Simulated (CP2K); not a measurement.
Input and output of a zone-centre phonon calculation for BaGaSi (P-6m2, 3 atoms in the cell) (CP2K).

Level of theory: LDA (Pade form), GPW, DZVP-MOLOPT-SR-GTH basis, GTH-PADE potentials (GTH_POTENTIALS) (CP2K).

```
CELL_PARAMETERS angstrom
      4.28357     0.00000     0.00000
     -2.14178     3.70968     0.00000
      0.00000     0.00000     5.23811
ATOMIC_POSITIONS crystal
  Ba 0.00000 0.00000 0.00000
  Ga 0.33333 0.66667 0.50000
  Si 0.66667 0.33333 0.50000
```

Reference input (self-consistent single point, DFT PBEsol, GPW, DZVP-MOLOPT-SR-GTH basis, GTH-PBE potentials (GTH_POTENTIALS)): CUTOFF = 600 Ry; REL_CUTOFF = 40 Ry; SMEAR/METHOD = FERMI_DIRAC; ELECTRONIC_TEMPERATURE = 1160.45 K; KPOINTS/SCHEME = MONKHORST-PACK 7 7 5; XC_FUNCTIONAL = PBE:PBESOL; Ba/BASIS_SET = DZVP-MOLOPT-SR-GTH-q10; Ba/POTENTIAL = GTH-PBE-q10; Ga/BASIS_SET = DZVP-MOLOPT-SR-GTH-q13; Ga/POTENTIAL = GTH-PBE-q13; Si/BASIS_SET = DZVP-MOLOPT-SR-GTH-q4; Si/POTENTIAL = GTH-PBE-q4. This run's input differs from it in these lines:

```diff
@@ -2,3 +2,3 @@
   PROJECT run
-  RUN_TYPE ENERGY_FORCE
+  RUN_TYPE VIBRATIONAL_ANALYSIS
   PRINT_LEVEL LOW
@@ -7,3 +7,2 @@
   METHOD Quickstep
-  STRESS_TENSOR ANALYTICAL
   &DFT
@@ -14,2 +13,3 @@
       EPS_DEFAULT 1E-10
+      EXTRAPOLATION USE_GUESS
     &END QS
@@ -22,3 +22,3 @@
       SCF_GUESS ATOMIC
-      EPS_SCF 1E-6
+      EPS_SCF 1E-8
       MAX_SCF 100
@@ -42,6 +42,3 @@
     &XC
-      &XC_FUNCTIONAL
-        &PBE
-          PARAMETRIZATION PBESOL
-        &END PBE
+      &XC_FUNCTIONAL PADE
       &END XC_FUNCTIONAL
@@ -49,12 +46,2 @@
     &PRINT
-      &MO
-        EIGENVALUES T
-        OCCUPATION_NUMBERS T
-        NDIGITS 8
-        FILENAME mo
-        &EACH
-          QS_SCF 0
-        &END EACH
-        ADD_LAST NUMERIC
-      &END MO
       &MULLIKEN OFF
@@ -77,3 +64,3 @@
       BASIS_SET DZVP-MOLOPT-SR-GTH-q10
-      POTENTIAL GTH-PBE-q10
+      POTENTIAL GTH-PADE-q10
     &END KIND
@@ -81,3 +68,3 @@
       BASIS_SET DZVP-MOLOPT-SR-GTH-q13
-      POTENTIAL GTH-PBE-q13
+      POTENTIAL GTH-PADE-q13
     &END KIND
@@ -85,3 +72,3 @@
       BASIS_SET DZVP-MOLOPT-SR-GTH-q4
-      POTENTIAL GTH-PBE-q4
+      POTENTIAL GTH-PADE-q4
     &END KIND
@@ -91,6 +78,13 @@
     &END FORCES
-    &STRESS_TENSOR ON
-    &END STRESS_TENSOR
   &END PRINT
 &END FORCE_EVAL
+&VIBRATIONAL_ANALYSIS
+  DX 0.01
+  FULLY_PERIODIC T
+  NPROC_REP 1
+  &PRINT
+    &PROGRAM_RUN_INFO ON
+    &END PROGRAM_RUN_INFO
+  &END PRINT
+&END VIBRATIONAL_ANALYSIS
```

Output, abridged:

```
 GLOBAL| Method name                                                        CP2K
 GLOBAL| Project name                                                        run
 GLOBAL| Run type                                           VIBRATIONAL_ANALYSIS

 TOTAL NUMBERS AND MAXIMUM NUMBERS

  Total number of            - Atomic kinds:                                   3
   [... lines left out ...]
     1 Ba  -1.693659E-01  2.321141E-11 -2.235755E-02  8.048497E-03
     2 Ba  -6.027589E-01 -2.773301E-11  8.060407E-03  2.238260E-02
     3 Ba  -1.148687E-12  5.775633E-01 -4.423723E-12 -1.567777E-12
     4 Ga   1.830314E-01 -1.858453E-11 -4.836689E-01  1.741629E-01
     5 Ga   6.510553E-01  5.454014E-11  1.741309E-01  4.836671E-01
     6 Ga   2.985928E-11 -3.105971E-01  2.537408E-13 -2.819647E-13
     7 Si   1.050598E-01 -7.770740E-12  8.067235E-01 -2.904552E-01
     8 Si   3.736119E-01  3.028427E-11 -2.904741E-01 -8.067239E-01
     9 Si   6.020613E-11 -7.549504E-01  5.836920E-14 -3.752336E-13

 VIB| Frequencies after removal of the rotations and translations

 VIB| Internal  Low frequencies ---
 VIB|  9.4226330E-04  2.1163820E-01  2.1177404E-01  3.3508391E-01  2.1660513E+00
 VIB|  2.1661742E+00

 VIB|                        NORMAL MODES - CARTESIAN DISPLACEMENTS
 VIB|
 VIB|                         1                    2                    3
 VIB|Frequency (cm^-1)  6.7370608055E+00    1.0096744223E+02    1.0099984050E+02
 VIB|Red.Masses (a.u.)  4.9600636295E+01    6.9070139350E+01    6.9070820936E+01
 VIB|Frc consts (a.u.)  8.5196082787E-05    2.6646764652E-02    2.6664131259E-02
  ATOM  EL               X     Y     Z       X     Y     Z       X     Y     Z
     1  Ba             -0.00 -0.00 -0.18    0.44 -0.12 -0.00   -0.12 -0.44 -0.00
     2  Ga              0.00  0.00  0.66   -0.64  0.18  0.00    0.18  0.64  0.00
     3  Si              0.00  0.00 -0.73   -0.57  0.16  0.00    0.16  0.57  0.00

 VIB|                         4                    5                    6
 VIB|Frequency (cm^-1)  1.2704603540E+02    3.2301203277E+02    3.2302119598E+02
 VIB|Red.Masses (a.u.)  4.1134848419E+01    3.3340752670E+01    3.3340685469E+01
 VIB|Frc consts (a.u.)  2.5126013001E-02    1.3164496290E-01    1.3165216665E-01
  ATOM  EL               X     Y     Z       X     Y     Z       X     Y     Z
     1  Ba             -0.00  0.00 -0.31    0.01 -0.00  0.00   -0.00 -0.01  0.00
     2  Ga              0.00 -0.00  0.24    0.33 -0.12 -0.00   -0.12 -0.33 -0.00
     3  Si              0.00 -0.00  0.92   -0.88  0.32 -0.00    0.32  0.88 -0.00
```

The run converged in 15 iterations. 

Summary of the result:
```
Item                                                                          Result
--------------------------------------------------------  --------------------------
Zone-centre frequencies (cm⁻¹; negative means imaginary)  7, 101, 101, 127, 323, 323
```

The starting cell comes from a database of computed structures (which also holds hypothetical and non-ambient phases and stackings), without a prior relaxation at this level. Its lattice was rescaled by a random factor within 2.5 % of one. Values carry the incompleteness of an atom-centred basis. The lowest mode, in which Ga and Si move oppositely along z, is very soft, and neither its 7 cm⁻¹ nor its sign is resolved: its eigenvalue (0.0009 in the code's list) is smaller than the numerical noise along z, where the two lowest eigenvalues before removal of the translations were -0.013 and 0.007.

Cost on one core of a shared machine: roughly 7 min.
